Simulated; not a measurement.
A calculation on cubic perovskite RbCdF3 returned lattice constant a 4.494 Å, cohesive energy 3.44 eV/atom.

Task: Which level of theory produced these numbers?
(A) HSE06
(B) PBEsol
(C) PBE
(D) LDA

Result: C, PBE

The others give: LDA 4.328 Å, 4.11 eV/atom; PBEsol 4.411 Å, 3.65 eV/atom; HSE06 4.445 Å, 3.35 eV/atom.

Unless a cell is named, each level is at its own relaxed cell (HSE06 17.57, LDA 16.21, PBE 18.15, PBEsol 17.16 Å³/atom).

Caveats: the relaxation could not lower the start's symmetry, so the cell can be a saddle point above a distorted one (LDA, PBEsol, HSE06, PBE). The program's density-functional and Hartree–Fock values are scalar-relativistic unless marked +SOC, with PAW data made under PBE.
